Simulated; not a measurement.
Base system: ZnSiP$_{2}$ in the chalcopyrite structure (space group I-42d, No. 122; a = 5.3064 Å, c = 10.3798 Å). Axes: x, y, z lie along a, b, c of the conventional cell.

Computed with LDA (plane waves to 420 eV, PAW, no spin-orbit coupling).

Base values:

| Item | Result |
|---|---|
| Band gap | 1.11 eV |

Now apply this change: a pure shear with ε_xz = ε_zx = 0.0120; the atoms relax in the strained cell.

Question: How does this affect the stress?

Answer: The stress (xx, yy, zz, yz, xz, xy; compression positive) comes out as (0.01, -0.02, 0.03, 0.00, -1.81, 0.00) GPa.

Question: Estimate the effect on the band gap.

Answer: The band gap drops by 0.068 eV, from 1.11 eV to 1.05 eV.

Whether these cells are dynamically stable was not tested.

The program is a quantum-chemistry and plane-wave code.
